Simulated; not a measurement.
**A computed series for CdGeAs2: pressure series**

The parent structure is CdGeAs2 in the chalcopyrite structure (space group I-42d, No. 122; a = 5.981 Å, c = 11.298 Å).

Cell and atoms are relaxed at each pressure.

Calculations: r2SCAN (plane waves to 500 eV, PAW, spin-orbit coupling left out).

Notes on the quantities. enthalpy: H = E + PV relative to the base's energy.

```json
[
 {"variant": "base", "enthalpy": "–", "density": "5.50 g/cm³", "band gap": "0.10 eV"},
 {"variant": "pressure 0.9 GPa", "enthalpy": "+0.14 eV/atom", "density": "5.58 g/cm³", "band gap": "0.18 eV"},
 {"variant": "pressure 2.1 GPa", "enthalpy": "+0.33 eV/atom", "density": "___", "band gap": "___"},
 {"variant": "pressure 4.5 GPa", "enthalpy": "+0.69 eV/atom", "density": "5.86 g/cm³", "band gap": "0.46 eV"},
 {"variant": "pressure 9 GPa", "enthalpy": "+1.34 eV/atom", "density": "6.16 g/cm³", "band gap": "0.76 eV"},
 {"variant": "pressure 15 GPa", "enthalpy": "+2.16 eV/atom", "density": "6.50 g/cm³", "band gap": "0.98 eV"},
 {"variant": "pressure 22.5 GPa", "enthalpy": "+3.13 eV/atom", "density": "6.88 g/cm³", "band gap": "0.55 eV"}
]
```

**Question.** Some entries are withheld; estimate them.

**Answer.** 
- pressure 2.1 GPa, density: 5.68 g/cm³
- pressure 2.1 GPa, band gap: 0.28 eV

Load acts through the strain it causes; cell and atoms are relaxed under it. Stability against distortions was not tested. Competing high-pressure phases were not computed. A zero or small gap of CdGeAs2 can be the functional's error rather than a property of the material.

The program is an electronic-structure code.
